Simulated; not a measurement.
ZnO (P6_3mc), PBE with spin-orbit coupling, rigid bands: Condition of this run: uniaxial stress along c of -4.4 GPa (compression positive) (the target of the relaxation). band gap 0.72 eV, N_c = 1.50e18 cm⁻³ and N_v = 9.13e19 cm⁻³ at 300 K, conductivity masses along x (a = (3.20, 0.00, 0.00) Å; b = (-1.60, 2.77, 0.00) Å; c = (0.00, 0.00, 5.36) Å) of 0.163 mₑ (electrons) and 1.91 mₑ (holes). Take k_BT = 0.02585 eV.

### Question
What thermal injection velocity √(2k_BT/πm) limits a ballistic channel along the direction named?

### Answer
1.33e7 cm/s for electrons and 3.89e6 cm/s for holes, a ratio of √(m_h/m_e) = 3.42, for dilute carriers.

### Question
Find the intrinsic carrier density and the intrinsic Fermi level.

### Answer
n_i = √(N_c N_v) exp(−E_g/2k_BT) = 1.17e19 × exp(−13.93) = 1.0e13 cm⁻³. The level lies (k_BT/2) ln(N_v/N_c) = 53 meV from mid-gap (positive towards the conduction band). Each 0.1 eV added to the gap lowers n_i by a factor of 6.9.

### Question
What built-in voltage has an abrupt junction with N_A = 1e17 and N_D = 1e17 cm⁻³, all dopants ionised?

### Answer
V_bi = E_g/e − (k_BT/e) ln(N_c N_v/(N_A N_D)) = 0.72 − 0.02585 × 9.52 = 0.47 V. It follows the computed gap one for one.

Rigid, parabolic bands with the computed gap; masses take one relaxation time for all states. Geometry: cell and atoms relaxed with PBEsol.
